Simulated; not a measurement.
Consider Rh vacancy in TaRh3 (Pm-3m), neutral cell. The step: one Rh atom jumps into the vacancy from a nearby Rh site; the atom moves 2.71 Å along (0.49, -0.49, 0.00) of the unit cell; the moving atom starts with neighbours 2 Rh at 2.73, 2 Rh at 2.75, 3 Rh at 2.77; 2 Ta at 2.72, 2 Ta at 2.77 Å and ends with 2 Rh at 2.73, 2 Rh at 2.75, 3 Rh at 2.77; 2 Ta at 2.72, 2 Ta at 2.77 Å. A PBE band (plane-wave PAW, a 2×2×2 k-point mesh shifted by half a step, 32 host sites, 22 SCF runs with any check of the saddle's order, static, no finite-size correction) gives a forward barrier of 1.85 eV. The saddle point's order was not checked, and it lies on a symmetry element of the cell, where a band can be held. Forms of the defect that were not tried may lie lower.

Single points at the band's start and saddle point can refine it. Rough cost of one point, in units of the band's mean SCF on the same machine:

```csv
Level,Cost of one point
"PBE, a 4×4×4 k-point mesh shifted by half a step",about 7
"r2SCAN at 500 eV, a 2×2×2 k-point mesh shifted by half a step",about 3
```

Q: Which of these move the barrier by more than 0.1 eV, and how far does each move it?

A: Not one does. PBE, a 4×4×4 k-point mesh shifted by half a step: +0.08 eV; r2SCAN at 500 eV, a 2×2×2 k-point mesh shifted by half a step: +0.01 eV. Each functional is compared with PBE at the same k-points.

The program is an electronic-structure code.
